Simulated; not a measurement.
Consider this model of amorphous Si20O44 on fcc Rh (111). The frame is taken from a snapshot of dynamics held at 1485 K (mean kinetic temperature of the stretch 1389 K), run with the CHGNet potential and a short-range wall. O atoms were pushed apart under 1.9 Å during the dynamics, to hinder bonds among them. The film was packed at a set density and make-up, and crystal atoms are held in the hot stages. The stretch lasted under a few ps.

```yaml
crystal:
  lattice:
    - [8.12466, 0.00000, 0.00000]
    - [0.00000, 9.38155, 0.00000]
    - [0.00000, 0.00000, 21.86530]
  atoms:
    - { symbol: Rh, position: [0.01938, 0.18414, 0.01024] }
    - { symbol: Rh, position: [0.20665, 0.46044, 0.00581] }
    - { symbol: Rh, position: [0.99267, 0.70042, 0.01123] }
    - { symbol: Rh, position: [0.17929, 0.93675, 0.01943] }
    - { symbol: Rh, position: [0.34553, 0.16201, 0.00915] }
    - { symbol: Rh, position: [0.52525, 0.41314, 0.00378] }
    - { symbol: Rh, position: [0.32100, 0.68136, 0.00638] }
    - { symbol: Rh, position: [0.48854, 0.88561, 0.97691] }
    - { symbol: Rh, position: [0.64629, 0.16489, 0.01889] }
    - { symbol: Rh, position: [0.86439, 0.40610, 0.01522] }
    - { symbol: Rh, position: [0.67973, 0.65540, 0.00109] }
    - { symbol: Rh, position: [0.78567, 0.91129, 0.00660] }
    - { symbol: Rh, position: [0.16667, 0.08333, 0.11485] }
    - { symbol: Rh, position: [0.00000, 0.33333, 0.11485] }
    - { symbol: Rh, position: [0.16667, 0.58334, 0.11485] }
    - { symbol: Rh, position: [0.00000, 0.83334, 0.11485] }
    - { symbol: Rh, position: [0.50000, 0.08333, 0.11485] }
    - { symbol: Rh, position: [0.33333, 0.33333, 0.11485] }
    - { symbol: Rh, position: [0.50000, 0.58334, 0.11485] }
    - { symbol: Rh, position: [0.33333, 0.83334, 0.11485] }
    - { symbol: Rh, position: [0.83333, 0.08333, 0.11485] }
    - { symbol: Rh, position: [0.66666, 0.33333, 0.11485] }
    - { symbol: Rh, position: [0.83333, 0.58334, 0.11485] }
    - { symbol: Rh, position: [0.66666, 0.83334, 0.11485] }
    - { symbol: Rh, position: [0.00000, 0.00000, 0.21598] }
    - { symbol: Rh, position: [0.16667, 0.25000, 0.21598] }
    - { symbol: Rh, position: [0.00000, 0.50000, 0.21598] }
    - { symbol: Rh, position: [0.16667, 0.75000, 0.21598] }
    - { symbol: Rh, position: [0.33333, 0.00000, 0.21598] }
    - { symbol: Rh, position: [0.50000, 0.25000, 0.21598] }
    - { symbol: Rh, position: [0.33333, 0.50000, 0.21598] }
    - { symbol: Rh, position: [0.50000, 0.75000, 0.21598] }
    - { symbol: Rh, position: [0.66666, 0.00000, 0.21598] }
    - { symbol: Rh, position: [0.83333, 0.25000, 0.21598] }
    - { symbol: Rh, position: [0.66666, 0.50000, 0.21598] }
    - { symbol: Rh, position: [0.83333, 0.75000, 0.21598] }
    - { symbol: Rh, position: [0.00698, 0.16546, 0.32282] }
    - { symbol: Rh, position: [0.17680, 0.40980, 0.33166] }
    - { symbol: Rh, position: [0.01379, 0.64171, 0.31528] }
    - { symbol: Rh, position: [0.15375, 0.87304, 0.33139] }
    - { symbol: Rh, position: [0.32101, 0.12984, 0.38756] }
    - { symbol: Rh, position: [0.51438, 0.40622, 0.33141] }
    - { symbol: Rh, position: [0.35223, 0.64076, 0.32565] }
    - { symbol: Rh, position: [0.49873, 0.93985, 0.30908] }
    - { symbol: Rh, position: [0.66500, 0.19258, 0.34370] }
    - { symbol: Rh, position: [0.82178, 0.42811, 0.31344] }
    - { symbol: Rh, position: [0.67949, 0.67537, 0.31803] }
    - { symbol: Rh, position: [0.84421, 0.93380, 0.31985] }
    - { symbol: Si, position: [0.82236, 0.74344, 0.54436] }
    - { symbol: Si, position: [0.77842, 0.37180, 0.67033] }
    - { symbol: Si, position: [0.08474, 0.97156, 0.42720] }
    - { symbol: Si, position: [0.75188, 0.41880, 0.52342] }
    - { symbol: Si, position: [0.00472, 0.78283, 0.86767] }
    - { symbol: Si, position: [0.51021, 0.50381, 0.86575] }
    - { symbol: Si, position: [0.39136, 0.08927, 0.61044] }
    - { symbol: Si, position: [0.89715, 0.66399, 0.66688] }
    - { symbol: Si, position: [0.37489, 0.34505, 0.52676] }
    - { symbol: Si, position: [0.62006, 0.08777, 0.70361] }
    - { symbol: Si, position: [0.07367, 0.34562, 0.75100] }
    - { symbol: Si, position: [0.23938, 0.08768, 0.72954] }
    - { symbol: Si, position: [0.88118, 0.47987, 0.86025] }
    - { symbol: Si, position: [0.05940, 0.30338, 0.46359] }
    - { symbol: Si, position: [0.36595, 0.77674, 0.85066] }
    - { symbol: Si, position: [0.20499, 0.84909, 0.53307] }
    - { symbol: Si, position: [0.36316, 0.58203, 0.74899] }
    - { symbol: Si, position: [0.66474, 0.85314, 0.43569] }
    - { symbol: Si, position: [0.27982, 0.58433, 0.61751] }
    - { symbol: Si, position: [0.91201, 0.91932, 0.75755] }
    - { symbol: O, position: [0.29530, 0.43472, 0.58559] }
    - { symbol: O, position: [0.40382, 0.18307, 0.54566] }
    - { symbol: O, position: [0.20502, 0.22082, 0.77503] }
    - { symbol: O, position: [0.63629, 0.28125, 0.70132] }
    - { symbol: O, position: [0.20082, 0.46486, 0.73887] }
    - { symbol: O, position: [0.00480, 0.39091, 0.39548] }
    - { symbol: O, position: [0.53086, 0.36951, 0.91039] }
    - { symbol: O, position: [0.88367, 0.30840, 0.49880] }
    - { symbol: O, position: [0.78386, 0.02976, 0.73336] }
    - { symbol: O, position: [0.77887, 0.54208, 0.69498] }
    - { symbol: O, position: [0.07843, 0.62255, 0.64439] }
    - { symbol: O, position: [0.46668, 0.47167, 0.79211] }
    - { symbol: O, position: [0.96928, 0.31999, 0.68714] }
    - { symbol: O, position: [0.17714, 0.26843, 0.96277] }
    - { symbol: O, position: [0.23682, 0.96666, 0.58161] }
    - { symbol: O, position: [0.91523, 0.40353, 0.92519] }
    - { symbol: O, position: [0.55586, 0.40437, 0.50611] }
    - { symbol: O, position: [0.86718, 0.92322, 0.41425] }
    - { symbol: O, position: [0.27142, 0.15073, 0.66220] }
    - { symbol: O, position: [0.07888, 0.13333, 0.47316] }
    - { symbol: O, position: [0.82384, 0.58425, 0.51592] }
    - { symbol: O, position: [0.50362, 0.90180, 0.88141] }
    - { symbol: O, position: [0.31026, 0.70749, 0.56560] }
    - { symbol: O, position: [0.99847, 0.83199, 0.53722] }
    - { symbol: O, position: [0.55514, 0.99693, 0.41655] }
    - { symbol: O, position: [0.87778, 0.89842, 0.83397] }
    - { symbol: O, position: [0.23657, 0.35755, 0.46892] }
    - { symbol: O, position: [0.70140, 0.54920, 0.84772] }
    - { symbol: O, position: [0.56483, 0.03725, 0.62964] }
    - { symbol: O, position: [0.97609, 0.61885, 0.83871] }
    - { symbol: O, position: [0.66070, 0.84522, 0.51709] }
    - { symbol: O, position: [0.89758, 0.76695, 0.72737] }
    - { symbol: O, position: [0.37069, 0.74586, 0.77861] }
    - { symbol: O, position: [0.38132, 0.63114, 0.88371] }
    - { symbol: O, position: [0.58824, 0.72493, 0.40953] }
    - { symbol: O, position: [0.78303, 0.74312, 0.61592] }
    - { symbol: O, position: [0.17699, 0.85251, 0.86580] }
    - { symbol: O, position: [0.91687, 0.82752, 0.93554] }
    - { symbol: O, position: [0.22861, 0.87125, 0.46342] }
    - { symbol: O, position: [0.42340, 0.60343, 0.67389] }
    - { symbol: O, position: [0.96809, 0.36271, 0.81089] }
    - { symbol: O, position: [0.45211, 0.04427, 0.74052] }
    - { symbol: O, position: [0.75801, 0.36946, 0.59688] }
    - { symbol: O, position: [0.09276, 0.96482, 0.73926] }
```

The numbers are results of PBE, scalar-relativistic without spin-orbit coupling (plane waves to 420 eV, PAW), not measurements. Sampling: a 2×2×1 Γ-centred mesh; Fermi-Dirac width 0.1 eV; no spin polarisation.

**Question.** What static pressure (without the ions' kinetic part) does the frame have on this sampling and cutoff?

**Answer.** -1.65 GPa

**Question.** Give the DFT forces beside those of the CHGNet potential, and the mean absolute difference of the components.

**Answer.** 
| atom | Fx | Fy | Fz | Fx CHGNet | Fy CHGNet | Fz CHGNet |
|---|---|---|---|---|---|---|
| Rh1 | -1.36 | -2.03 | 1.32 | -2.29 | -2.42 | 1.58 |
| Rh2 | -1.75 | -2.61 | 0.67 | -1.13 | -2.09 | 0.51 |
| Rh3 | 0.69 | -0.95 | 0.24 | 0.34 | -0.76 | 0.01 |
| Rh4 | -0.25 | -1.60 | -0.73 | -0.41 | -0.75 | -0.30 |
| Rh5 | -0.17 | 0.53 | 0.06 | 1.01 | -0.23 | 0.61 |
| Rh6 | 0.15 | 0.24 | 0.00 | -0.09 | 0.40 | 0.12 |
| Rh7 | 0.98 | 1.39 | 1.27 | 1.01 | 1.28 | 0.89 |
| Rh8 | 0.16 | 1.20 | -1.04 | 0.29 | 1.18 | -0.74 |
| Rh9 | 1.57 | -0.54 | -0.17 | 1.30 | -0.44 | -0.27 |
| Rh10 | -1.69 | 1.77 | -0.47 | -1.12 | 1.39 | -0.05 |
| Rh11 | -0.87 | -0.07 | 1.53 | -0.69 | -0.48 | 0.88 |
| Rh12 | 0.96 | 1.47 | 0.64 | 0.35 | 1.29 | 0.79 |
| Rh13 | 0.02 | 0.37 | 0.86 | -0.02 | 0.46 | 0.49 |
| Rh14 | 0.32 | -0.03 | 0.58 | 0.35 | -0.06 | 0.23 |
| Rh15 | 0.01 | 0.17 | -0.61 | -0.03 | 0.05 | -0.23 |
| Rh16 | -0.10 | 0.25 | 0.39 | -0.10 | 0.18 | -0.06 |
| Rh17 | -0.22 | -0.16 | 0.32 | -0.35 | -0.37 | 0.05 |
| Rh18 | 0.17 | 0.22 | 0.04 | 0.07 | 0.01 | -0.45 |
| Rh19 | 0.06 | -0.01 | -0.86 | -0.05 | 0.00 | -0.68 |
| Rh20 | 0.29 | 0.10 | -0.08 | 0.29 | -0.09 | -0.19 |
| Rh21 | 0.07 | -0.05 | -0.48 | 0.25 | -0.08 | -0.48 |
| Rh22 | 0.16 | 0.36 | -0.49 | -0.06 | 0.24 | -0.12 |
| Rh23 | 0.08 | -0.14 | -0.49 | -0.14 | 0.09 | -0.42 |
| Rh24 | -0.15 | -0.05 | -0.24 | -0.14 | -0.05 | -0.54 |
| Rh25 | 0.21 | 0.33 | 0.23 | 0.21 | 0.03 | 0.40 |
| Rh26 | 0.20 | -0.06 | 0.48 | 0.11 | 0.11 | 0.60 |
| Rh27 | 0.33 | -0.39 | -0.65 | 0.27 | -0.33 | -0.05 |
| Rh28 | 0.16 | -0.17 | 0.12 | 0.24 | 0.06 | 0.22 |
| Rh29 | -0.19 | 0.11 | -0.40 | -0.50 | 0.18 | 0.18 |
| Rh30 | -0.04 | -0.04 | 0.46 | 0.02 | -0.02 | 0.70 |
| Rh31 | -0.03 | -0.16 | 0.59 | -0.01 | -0.12 | 0.58 |
| Rh32 | -0.23 | 0.06 | 0.27 | -0.19 | -0.13 | 0.40 |
| Rh33 | 0.30 | 0.01 | 0.04 | 0.39 | 0.30 | 0.05 |
| Rh34 | -0.04 | -0.16 | 0.34 | -0.04 | -0.18 | 0.56 |
| Rh35 | -0.26 | 0.11 | 0.25 | -0.39 | 0.04 | 0.18 |
| Rh36 | 0.08 | 0.11 | 0.51 | 0.04 | 0.03 | 0.37 |
| Rh37 | 0.42 | -0.02 | -0.62 | 0.57 | -0.09 | -0.41 |
| Rh38 | 0.83 | -0.36 | -1.12 | 0.81 | -0.54 | -1.16 |
| Rh39 | 0.12 | 0.99 | -0.14 | -0.05 | 0.61 | -0.16 |
| Rh40 | 1.30 | 2.00 | -0.92 | 1.28 | 1.59 | -0.46 |
| Rh41 | 0.22 | -0.58 | -1.82 | 0.38 | -0.44 | -1.54 |
| Rh42 | -1.25 | 0.75 | -1.60 | -1.09 | 0.09 | -0.81 |
| Rh43 | -0.55 | 0.96 | -1.04 | -0.18 | 0.67 | -0.83 |
| Rh44 | -0.17 | 0.01 | 2.24 | -0.28 | 0.05 | 1.56 |
| Rh45 | 0.30 | -2.20 | -0.57 | -0.05 | -1.50 | -0.61 |
| Rh46 | 0.81 | -1.14 | 0.51 | 0.42 | -0.87 | 0.36 |
| Rh47 | -1.00 | 0.16 | 0.21 | -0.48 | 0.48 | 0.14 |
| Rh48 | -0.81 | -0.83 | -1.12 | -0.56 | -0.22 | -0.71 |
| Si49 | -0.96 | 2.88 | -0.43 | -0.90 | 3.10 | -0.78 |
| Si50 | 1.55 | 2.06 | -0.06 | 1.43 | 2.23 | -0.09 |
| Si51 | -0.68 | 1.57 | -0.13 | -0.58 | 1.36 | -0.36 |
| Si52 | -0.88 | 1.19 | 3.31 | -0.66 | 1.08 | 2.96 |
| Si53 | -5.20 | -0.06 | 0.01 | -4.65 | -0.27 | -0.11 |
| Si54 | 1.95 | -1.68 | -2.24 | 1.90 | -1.35 | -2.31 |
| Si55 | -5.05 | -1.42 | -4.39 | -4.96 | -1.20 | -4.27 |
| Si56 | -0.73 | 0.89 | 1.68 | -0.79 | 0.83 | 1.62 |
| Si57 | 0.06 | 1.21 | 0.38 | -0.14 | 0.93 | 0.05 |
| Si58 | -2.53 | 2.62 | -0.63 | -2.51 | 2.73 | -0.75 |
| Si59 | 0.03 | -1.40 | 0.22 | 0.15 | -1.46 | 0.17 |
| Si60 | 2.17 | -0.48 | 1.84 | 1.90 | -0.52 | 1.89 |
| Si61 | 0.17 | -2.13 | -0.80 | 0.05 | -1.82 | -0.76 |
| Si62 | -4.62 | -1.32 | -3.21 | -4.13 | -1.42 | -2.74 |
| Si63 | 0.11 | 6.55 | 1.29 | 0.12 | 6.52 | 1.64 |
| Si64 | -1.12 | -3.73 | 4.65 | -1.53 | -3.35 | 4.37 |
| Si65 | -0.37 | -2.53 | -2.30 | -0.45 | -2.33 | -2.20 |
| Si66 | 2.16 | 7.41 | 4.92 | 2.12 | 7.15 | 4.90 |
| Si67 | -1.16 | 3.53 | 1.90 | -1.03 | 3.62 | 1.83 |
| Si68 | -0.10 | -1.88 | 3.00 | 0.00 | -2.16 | 3.32 |
| O69 | 0.39 | -2.22 | -1.51 | 0.29 | -2.27 | -1.46 |
| O70 | 0.00 | -0.48 | 1.23 | 0.00 | -0.60 | 1.29 |
| O71 | -0.75 | -1.38 | -0.94 | -0.60 | -1.72 | -0.89 |
| O72 | -0.85 | -3.94 | 0.51 | -0.80 | -4.06 | 0.51 |
| O73 | 2.40 | 5.01 | -0.57 | 2.43 | 5.22 | -0.65 |
| O74 | 0.02 | -1.07 | 1.21 | -0.28 | -0.73 | 1.42 |
| O75 | -1.02 | 0.16 | 1.17 | -0.89 | 0.11 | 0.60 |
| O76 | 0.41 | 0.53 | -0.76 | 0.16 | 0.52 | -0.71 |
| O77 | -1.40 | 1.49 | -1.10 | -1.45 | 1.57 | -1.15 |
| O78 | -0.20 | -2.55 | -0.47 | -0.16 | -2.66 | -0.55 |
| O79 | 2.32 | -0.75 | -1.18 | 2.47 | -0.78 | -1.15 |
| O80 | -0.56 | 0.61 | 0.54 | -0.66 | 0.48 | 0.51 |
| O81 | -0.33 | -0.75 | 0.57 | -0.34 | -0.70 | 0.62 |
| O82 | 1.61 | 0.43 | -1.16 | 1.58 | 1.09 | -1.79 |
| O83 | 2.99 | 3.10 | 1.97 | 2.98 | 3.22 | 2.01 |
| O84 | -0.43 | 0.43 | 0.26 | -0.55 | 0.56 | -0.55 |
| O85 | 0.20 | 0.42 | -0.85 | 0.07 | 0.53 | -0.85 |
| O86 | 0.31 | -0.57 | 1.64 | 0.12 | -0.60 | 1.38 |
| O87 | -0.63 | 0.85 | -0.73 | -0.60 | 0.80 | -0.74 |
| O88 | 0.32 | -3.66 | -1.83 | 0.20 | -3.30 | -1.69 |
| O89 | -0.25 | -1.39 | -0.60 | -0.34 | -1.48 | -0.57 |
| O90 | -1.88 | -2.11 | 0.40 | -1.82 | -2.13 | -0.05 |
| O91 | -0.94 | 0.44 | -1.18 | -0.99 | 0.38 | -1.10 |
| O92 | -0.32 | -1.03 | -0.65 | -0.27 | -1.26 | -0.56 |
| O93 | -0.22 | 0.83 | -1.20 | -0.30 | 0.60 | -0.86 |
| O94 | 1.01 | -0.10 | -2.89 | 0.77 | 0.15 | -3.04 |
| O95 | 4.73 | 2.13 | 2.48 | 4.95 | 2.44 | 2.53 |
| O96 | -0.80 | 0.11 | 1.27 | -0.72 | 0.07 | 1.46 |
| O97 | 3.07 | -0.13 | 2.33 | 3.13 | -0.18 | 2.23 |
| O98 | 3.16 | 3.85 | 1.33 | 3.07 | 3.70 | 1.34 |
| O99 | 2.35 | -1.20 | -2.61 | 2.40 | -1.25 | -2.43 |
| O100 | -0.03 | -0.75 | -0.89 | -0.04 | -0.69 | -0.99 |
| O101 | -0.35 | -1.01 | -1.43 | -0.38 | -1.36 | -1.78 |
| O102 | 0.12 | -2.77 | 2.16 | 0.05 | -2.62 | 1.84 |
| O103 | -1.57 | -6.32 | -3.45 | -1.75 | -6.23 | -3.09 |
| O104 | 0.20 | -0.23 | 0.49 | 0.25 | -0.25 | 0.59 |
| O105 | 4.37 | -0.57 | -0.35 | 4.36 | -0.66 | -0.36 |
| O106 | 0.94 | -1.77 | 0.63 | 0.97 | -1.44 | 0.36 |
| O107 | -0.12 | 0.64 | -2.82 | 0.51 | 0.23 | -2.74 |
| O108 | -2.17 | -0.28 | 0.75 | -2.25 | -0.30 | 0.83 |
| O109 | -2.74 | 0.92 | 1.82 | -2.61 | 0.72 | 1.66 |
| O110 | -1.37 | -0.14 | 0.60 | -1.21 | 0.01 | 0.56 |
| O111 | -0.31 | 0.54 | -0.88 | -0.26 | 0.51 | -0.65 |
| O112 | 3.70 | 2.08 | -0.82 | 3.59 | 2.15 | -0.88 |
(forces in eV/Å)
Mean absolute difference 0.186 eV/Å against an r.m.s. DFT component of 1.62 eV/Å.
